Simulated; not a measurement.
Rock-salt LaSe, treated with r²SCAN (PAW).

Run with plane-wave cutoff 560 eV, 16×16×16 k mesh, Fermi–Dirac smearing 0.05 eV, scalar-relativistic PAW data made under PBE.

Computed at the level's own relaxed cell.

Question: What does this level give for the volume per atom, bulk modulus, lattice parameter a and pressure derivative B′ of the bulk modulus?

Answer: 
- volume per atom: 28.47 Å³/atom
- bulk modulus: 72.5 GPa
- lattice parameter a: 6.107 Å
- pressure derivative B′ of the bulk modulus: 4.5

The run finds no gap.

Spin–orbit coupling is not included; it can open a gap where bands touch, and shift volumes and moduli.

Static lattice: no zero-point or thermal effects.

The result took around 5 core-minutes (rough).

The program is a quantum-chemistry and plane-wave code.
